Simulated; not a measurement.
```xyz
10
Lattice="4.0193 0.0000 0.0000 0.0000 4.0193 0.0000 0.0000 0.0000 8.3268" Properties=species:S:1:pos:R:3 pbc="T T T"
Ba     0.0000     0.0000     0.1754
O      2.0096     2.0096    -0.0012
Ti     2.0096     2.0096     2.2063
O      2.0096     0.0000     2.0960
O      0.0000     2.0096     2.0960
Sr     0.0000     0.0000     4.1638
O      2.0096     2.0096     4.0260
Hf     2.0096     2.0096     6.2834
O      2.0096     0.0000     6.0235
O      0.0000     2.0096     6.0235
```

Level of theory: PBE (plane waves to 420 eV, PAW). Scalar-relativistic, without spin–orbit coupling; the runs are not spin-polarised; PBE gaps are too small against experiment. Its k-point mesh 6×6×3, Fermi–Dirac width 0.01 eV.

### Question
This cell holds two materials in layers, one unit cell of each. Name a pair that it can be read as, and give its gap.

### Answer
A (001) superlattice of 1 unit cells of BaTiO3 and 1 of SrHfO3 (both in the cubic perovskite type), in-plane lattice that of BaTiO3; the same stack of BaO, TiO2, SrO and HfO2 layers can equally be read as SrTiO3 and BaHfO3; the cell holds Ba1O6Ti1Sr1Hf1 (BaTiO3 and SrHfO3 held in this type, which need not be the stable form; untilted, as the cell's symmetry holds it, where a distortion can lie lower).
- strain of bulk SrHfO3 held on this lattice, in plane and along the normal: -3.16 %, then +1.52 %
- PBE gap of the superlattice over the mesh and listed points off it: 1.96 eV
